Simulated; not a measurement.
System: S vacancy in BeS (F-43m) (charge state +2). Computed with PBE, PAW (plane waves to 420 eV).

Settings: 64 host sites, the relaxed PBE lattice, a 2×2×2 k-point mesh shifted by half a step, smearing 0.01 eV, spin-restricted, no image-charge correction. No zero-point or tunnelling terms. The charge state is imposed; whether it is stable for some Fermi level was not computed. Forms of the defect that were not tried may lie lower.

The only route run: a nearby S atom hops onto the vacant site; the atom moves 3.47 Å along (0.00, -0.50, 0.50) of the unit cell; the moving atom starts with neighbours Be at 2.02, 2 Be at 2.12, Be at 2.14 Å and ends with Be at 2.02, 2 Be at 2.12, Be at 2.14 Å. Its barrier is 2.29 eV. The program found a first-order saddle point. The defect has 12 equivalent sites to jump to, 3.45 Å away. Attempt frequency: take 10 THz as a typical guess.

Question: Estimate the defect's diffusion coefficient at 300 K, how far it wanders in 1 s, and how much an error of 0.1 eV in the barrier would matter.

Answer: kT = 0.0259 eV, so each jump happens at Γ = ν exp(−E/kT) = 1.0e13 × exp(−88.58) ≈ 3.4e-26 s⁻¹. For uncorrelated jumps in a cubic host D = z λ² Γ / 6 = 12 × (3.45e-8 cm)² × 3.4e-26 / 6 ≈ 8.1e-41 cm²/s. The root-mean-square distance is √(6Dt) ≈ 2e-13 nm, less than one jump, so the defect is frozen in. An error of 0.1 eV changes D by a factor exp(0.1/kT) ≈ 48, and the distance by its square root. This is the isolated defect's own diffusivity; trapping, its concentration and zero-point motion are left out.
